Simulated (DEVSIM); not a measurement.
Device: Mo/Ta2O5/p-Si capacitor, at 300 K.

Layer 1 from the left is Ta2O5, thickness (nm) 12.0. Layer 2 from the left is Si, thickness (nm) 2200, Na (cm⁻³) 6.9e16.

Metal gate on the left, work function 4.6 eV. Fixed charge at the semiconductor interface 0 cm⁻² (in units of +e); no interface traps.

The device is made up for the run: typed textbook-type constants, with dimensions and the other settings drawn at random. Values at 300 K.

Ta2O5: gap (eV) 4.4, affinity (eV) 3.3, permittivity 24. Si: gap (eV) 1.124, affinity (eV) 4.05, permittivity 11.7, Nc (cm⁻³) 2.86e19, Nv (cm⁻³) 3.1e19.

Simulated with DEVSIM: 1D Poisson equation in equilibrium, Boltzmann statistics, complete ionisation; no quantum confinement or tunnelling. Metal contacts follow the ideal Schottky-Mott rule: no Fermi-level pinning, no interface dipoles.

Q: What does the simulation give for the threshold voltage (band bending 2φF), the flat-band voltage, the minimum of the low-frequency capacitance?

A: threshold voltage (band bending 2φF) 0.47 V; flat-band voltage -0.42 V; minimum of the low-frequency capacitance 0.0911 μF/cm².
